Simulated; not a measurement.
rock salt SrTe, (001) cell, strained to PbTe -1.0% (held in plane at the lattice of PbTe strained by -1 %): strain -3.22 and -3.22 % in plane, +0.90 % along the normal after relaxing.

```
CELL_PARAMETERS angstrom
      4.59884     0.00000     0.00000
      0.00000     4.59884     0.00000
      0.00000     0.00000     6.78071
ATOMIC_POSITIONS crystal
  Sr 0.00000 0.00000 0.00000
  Te 0.50000 0.50000 0.00000
  Sr 0.50000 0.50000 0.50000
  Te 0.00000 0.00000 0.50000
```

Values marked by level come from PBE (plane waves to 420 eV, PAW); PBE with spin-orbit coupling (plane waves to 420 eV, PAW); HSE06 (plane waves to 420 eV, PAW); HSE06 with spin-orbit coupling (plane waves to 420 eV, PAW). Geometries and values that name no level are of the first. Values not marked SOC have no spin–orbit coupling. Its k-point mesh 7×7×5, Fermi–Dirac width 0.01 eV. HSE06 ran on meshes of its own (4×4×3); its edges and gaps are taken over the mesh and over extra points off it, mostly where PBE has its edges.

All levels ran on one geometry.

```json
[
 {"level": "PBE", "mesh": "7×7×5", "gap (eV)": "1.62", "valence edge over the mean potential (eV)": "2.42", "conduction edge (eV)": "4.04"},
 {"level": "HSE06", "mesh": "4×4×3", "gap (eV)": "2.34", "valence edge over the mean potential (eV)": "1.92", "conduction edge (eV)": "4.26"},
 {"level": "PBE+SOC", "mesh": "7×7×5", "gap (eV)": "1.33", "valence edge over the mean potential (eV)": "2.71", "conduction edge (eV)": "4.04"},
 {"level": "HSE06+SOC", "mesh": "4×4×3", "gap (eV)": "2.03", "valence edge over the mean potential (eV)": "2.23", "conduction edge (eV)": "4.26"}
]
```
